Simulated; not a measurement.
A computed series for Mg2Ge: element substitutions

Start from Mg$_{2}$Ge in the anti-fluorite structure (space group Fm-3m, No. 225; a = 6.364 Å).

Each row replaces one element on all its sites; cell and atoms are relaxed.

Calculations: unnamed code, PBEsol, PAW, cutoff 420 eV, no SOC.

```
change   lattice parameter a  band gap
-------  -------------------  --------
base                 6.364 Å   0.08 eV
Ge → C                   [?]       [?]
Ge → Sn              6.746 Å      zero
Ge → As              6.444 Å      zero
```

Problem. Complete the table.

Solution. 
- Ge → C, lattice parameter a: 5.424 Å
- Ge → C, band gap: 0.69 eV

Stability against distortions was not tested. Anti-fluorite Mg2C has been made under high pressure; Mg2As in this structure is a hypothetical phase. All final runs are without spin polarisation. An odd electron count without spin: Mg2As. The small gap of Mg2Ge and the zero gap of Mg2Sn are the functional's error: both materials are semiconductors, with gaps that PBEsol underestimates.
